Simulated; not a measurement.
## FeS2 under a change: pressure −2 GPa

Start from FeS$_{2}$ (space group Pa-3, No. 205; a = 5.404 Å; non-magnetic).

It is then changed as follows: a negative pressure, −2 GPa.

The values are results of an electronic-structure code, r2SCAN, PAW, cutoff 500 eV, no spin-orbit coupling, earlier PAW set, not measurements. Settings: 5×5×5 k-points, 0.05 eV Fermi–Dirac smearing.

```yaml
volume_per_atom: 13.33 Å³ (base 13.15 Å³)
density: 4.98 g/cm³ (base 5.05 g/cm³)
lattice_parameter_a: 542.8 pm (base 540.4 pm)
shortest_interatomic_distance: 215.8 pm (base 215.2 pm)
band_gap: "0.95 eV (an upper bound: an edge found on the path is not a true extremum; both cells) (base 0.93 eV)"
```

Load acts through the strain it causes; cell and atoms are relaxed under it. Whether these cells are dynamically stable was not tested. Starting moments died away, wholly or in part, for the base; another magnetic solution may exist. The final runs are not spin-polarised.
